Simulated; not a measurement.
Consider Cu in the fcc (Cu type) structure (space group Fm-3m, No. 225; relaxed with 0.1 eV smearing).

```xyz
1
Lattice="0.0000 1.7817 1.7817 1.7817 0.0000 1.7817 1.7817 1.7817 0.0000" Properties=species:S:1:pos:R:3 pbc="T T T"
Cu     0.0000     0.0000     0.0000
```

Cartesian axes are those of the cell as printed.

All numbers come from PBEsol, PAW, 420 eV (no SOC), earlier PAW set.

Before the change:

* **Pressure**: 0.0 GPa
* **Shortest interatomic distance**: 2.520 Å

Perturbation: uniaxial strain ε_zz = −2.20 %, all other strain components held at zero; the atoms relax in the strained cell.

Q: Predict the new pressure.

A: The pressure (mean of the normal stresses, compression positive) goes from zero to 4.0 GPa.

Q: How does this affect the shortest interatomic distance?

A: The shortest interatomic distance decreases by 0.028 Å to 2.492 Å.

Whether these cells are dynamically stable was not tested. All final runs are without spin polarisation.
